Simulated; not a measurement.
## Na, response to strain

Take Na in the bcc (W type) structure (space group Im-3m, No. 229; a = 4.199 Å; relaxed with 0.1 eV smearing) as the base.

Strains are applied to the cell and any free atomic positions relax.

Level of theory: Kohn–Sham DFT with the PBE functional, run with PAW and 420 eV plane waves, scalar-relativistic without spin-orbit coupling.

Notes on the quantities. energy relative to the base: free energy F.

```tsv
isotropic strain (%)	energy relative to the base (meV/atom)
-2	3.4
-1.5	?
-1	0.8
0	0.0
0.5	0.2
1.5	1.7
2	3.0
2.5	4.7
3	6.7
```

### Question
Fit ΔE = Aε² + Bε³ (ε in %) to the rows shown and predict the withheld row.

### Answer
Least squares on the printed values gives A = 0.804 and B = -0.021 meV/atom (largest residual 0.0 meV/atom); this predicts 1.9 meV/atom, and the run gives 1.9 meV/atom, in agreement.

Whether these cells are dynamically stable was not tested.
